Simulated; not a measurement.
Consider the following.

```
CELL_PARAMETERS angstrom
      0.02704     3.14456     3.14456
      3.14456     0.02704     3.14456
      3.17160     3.17160     0.00000
ATOMIC_POSITIONS crystal
  Sn 0.00000 0.00000 0.00000
  Te 0.50000 0.50000 0.50000
```

No spin polarisation.

The values are results of PBEsol/PAW, without spin-orbit coupling, not measurements. Γ-centred 13×13×13 mesh, Fermi–Dirac width 0.05 eV.

Task: What is the computed pressure (mean of the normal stresses, compression positive)?

Result: -0.01 GPa.

Task: What space group does the calculation give?

Result: Immm (No. 71).

The cells carry an imposed strain or load. No phonon test of stability was made. The cell was made from SnTe in the rock salt structure (space group Fm-3m, No. 225) by this change: tensor shear ε_xy = +0.86 %.
